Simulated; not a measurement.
Consider the following.

```yaml
crystal:
  lattice:
    - [4.55570, -0.05385, 0.02614]
    - [-2.32449, 3.93793, -0.00858]
    - [0.02894, 0.00574, 4.96489]
  atoms:
    - { symbol: Se, position: [0.21592, 0.00153, 0.83219] }
    - { symbol: Se, position: [0.00176, 0.21617, 0.16671] }
    - { symbol: Se, position: [0.78232, 0.78229, 0.50110] }
```

No spin polarisation.

The values are results of r2SCAN (PAW, no spin-orbit coupling), earlier PAW set, not measurements. k-mesh 9×9×7 (Γ-centred); smearing 0.05 eV (Fermi–Dirac).

Question: What stress (xx, yy, zz, yz, xz, xy; compression positive) does the calculation give?

Answer: (-0.09, 0.00, 0.22, -0.07, -0.04, 0.03) GPa.

The cells carry an imposed strain or load. Stability against distortions was not tested. The cell was made from Se (space group P3_121, No. 152; made of chains) by this change: strain tensor (xx, yy, zz, yz, xz, xy) = (+1.09, +0.21, −0.48, +0.12, +0.58, −1.20) %. No dispersion term is included, though the crystal is made of layers, chains or molecules, so its spacings can come out too wide.
